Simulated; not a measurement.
## Pt, response to strain

The reference is Pt in the fcc (Cu type) structure (space group Fm-3m, No. 225; relaxed with 0.1 eV smearing).

```
Pt
1.0
    0.00000     1.98603     1.98603
    1.98603     0.00000     1.98603
    1.98603     1.98603     0.00000
Pt
1
Direct
  0.00000   0.00000   0.00000
```

Cartesian axes are those of the cell as printed.

Strains are applied to the cell and any free atomic positions relax; under biaxial strain the out-of-plane vector relaxes too.

All numbers come from DFT with PBE, PAW potentials and a 420 eV plane-wave cutoff, no spin-orbit coupling.

Notes on the quantities. energy relative to the base: free energy F; pressure: mean of the normal stresses, compression positive.

```csv
change,energy relative to the base,out-of-plane strain,pressure
base,0 meV/atom,–,0.0 GPa
"biaxial strain −3.00 %, plane normal [001], relaxed out of plane",+23 meV/atom,+4.23 %,5.7 GPa
"biaxial strain −2.50 %, plane normal [001], relaxed out of plane",+16 meV/atom,+3.51 %,___
"biaxial strain −2.00 %, plane normal [001], relaxed out of plane",___,+2.80 %,3.5 GPa
"biaxial strain −1.50 %, plane normal [001], relaxed out of plane",+5.3 meV/atom,+2.10 %,2.5 GPa
"biaxial strain −0.50 %, plane normal [001], relaxed out of plane",+0.6 meV/atom,+0.70 %,___
"biaxial strain +0.50 %, plane normal [001], relaxed out of plane",+0.5 meV/atom,-0.71 %,-0.7 GPa
"biaxial strain +2.00 %, plane normal [001], relaxed out of plane",+7.3 meV/atom,-2.88 %,___
"biaxial strain +2.50 %, plane normal [001], relaxed out of plane",+11 meV/atom,-3.61 %,-2.7 GPa
"biaxial strain +3.00 %, plane normal [001], relaxed out of plane",+15 meV/atom,-4.36 %,-3.0 GPa
```

Problem. Complete the table.

Solution. 
- biaxial strain −2.50 %, plane normal [001], relaxed out of plane, pressure: 4.6 GPa
- biaxial strain −2.00 %, plane normal [001], relaxed out of plane, energy relative to the base: +9.8 meV/atom
- biaxial strain −0.50 %, plane normal [001], relaxed out of plane, pressure: 0.8 GPa
- biaxial strain +2.00 %, plane normal [001], relaxed out of plane, pressure: -2.3 GPa

No phonon test of stability was made. The final runs are not spin-polarised.
